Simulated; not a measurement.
Base system: MoTe2 (space group P6_3/mmc, No. 194; a = 3.497 Å, c = 13.696 Å; layered, stacked along the Cartesian z axis).

Method: PBE-D3(BJ) (plane waves to 420 eV, PAW, no SOC).

Before the change:

The gap between the host's bands comes out as 0.59 eV and the gap character comes out as indirect, Γ → k = (0.200, 0.200, 0) in the run's primitive reciprocal basis.

Now apply this change: 0.725 holes added to each cell, a density of 5.0×10^21 cm⁻³, with a uniform compensating background at fixed cell and a 300 K Fermi–Dirac width.

Task: What happens to the Fermi level from band edge?

Result: The Fermi level relative to the doped band's edge (positive inside the band; to 0.05 eV) amounts to +0.35 eV.

Task: What happens to the gap between the host's bands?

Result: The gap between the host's bands drops by 0.029 eV (0.59 eV → 0.57 eV).

Task: Estimate the effect on the gap character.

Result: The gap character becomes indirect, K–Γ (81 % along) → k = (0.200, 0.200, 0) in the run's primitive reciprocal basis (base: indirect, Γ → k = (0.200, 0.200, 0) in the run's primitive reciprocal basis).

Charged cell with a jellium background: band edges are those of the host's band count, energies are not comparable with the neutral cell, and many-body gap narrowing is missing. Spin-orbit coupling, missing from the scalar runs, can matter with Te. Stability against distortions was not tested. The D3 term's C6 switches between coordination references near this geometry, which can add small steps to energies.

The program is a first-principles code.
